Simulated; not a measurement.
Starting structure for a constructed model of the (000-1) surface of 4H silicon carbide, C-terminated, (√3x√3)R30° Si adatom at T4 (bottom of the slab: 3 H on 3 bottom sites).

```
CELL_PARAMETERS angstrom
      4.64113     2.67956     0.00000
     -4.64113     2.67956     0.00000
      0.00000     0.00000    27.50000
ATOMIC_POSITIONS crystal
  Si 0.00000 0.33333 0.34659
  Si 0.33333 0.00000 0.34659
  Si 0.66667 0.66667 0.34659
  C  0.00000 0.00000 0.36965
  C  0.33333 0.66667 0.36965
  C  0.66667 0.33333 0.36965
  Si 0.00000 0.00000 0.43870
  Si 0.33333 0.66667 0.43870
  Si 0.66667 0.33333 0.43870
  C  0.00000 0.66667 0.46150
  C  0.33333 0.33333 0.46150
  C  0.66667 0.00000 0.46150
  Si 0.00000 0.66667 0.53076
  Si 0.33333 0.33333 0.53076
  Si 0.66667 0.00000 0.53076
  C  0.00000 0.00000 0.55382
  C  0.33333 0.66667 0.55382
  C  0.66667 0.33333 0.55382
  Si 0.00000 0.00000 0.62286
  Si 0.33333 0.66667 0.62286
  Si 0.66667 0.33333 0.62286
  C  0.00000 0.33333 0.64567
  C  0.33333 0.00000 0.64567
  C  0.66667 0.66667 0.64567
  H  0.00000 0.33333 0.29277
  H  0.33333 0.00000 0.29277
  H  0.66667 0.66667 0.29277
  Si 0.00000 0.00000 0.70723
```

All values below come from PBE (plane waves to 420 eV, PAW).

Set-up: 28 atoms, 11.4 Å thick at the start with caps and adatoms (thin: gaps and levels are the slab's own); mesh 6x6x1; 0.025 eV smearing; dipole correction on; 6 atoms held, the rest relaxed; held to the start's symmetry, so lower structures may exist; spin-polarised, no spin-orbit, no U. Held atoms (counted from 1): 1, 2, 3, 4, 5, 6.

Q: Which atoms move most when this structure relaxes, how far, and what energy is gained?

A: the energy falls by 1.55 eV. In PBE it lies 0.04 eV a 1x1 cell over the lowest computed structure of the same composition ((√3x√3)R30° Si adatom at H3). Moves over a fifth of the largest (Å, atoms counted from 1):

```tsv
atom	Δx	Δy	Δz
Si28	0.00	0.00	-0.40
Si19	0.00	0.00	-0.30
C16	0.00	0.00	-0.19
Si20	0.00	0.00	0.19
Si21	0.00	0.00	0.19
C22	0.13	-0.07	0.04
C23	-0.13	-0.07	0.04
C24	0.00	0.15	0.04
C17	0.00	0.00	0.08
C18	0.00	0.00	0.08
```

Path of the relaxation:

| step | E − E_final (eV) |
|---|---|
| 1 | 1.554 |
| 2 | 0.448 |
| 3 | 0.012 |
| 4 | 0.003 |
| 5 | 0.000 |
| 6 | 0.000 |
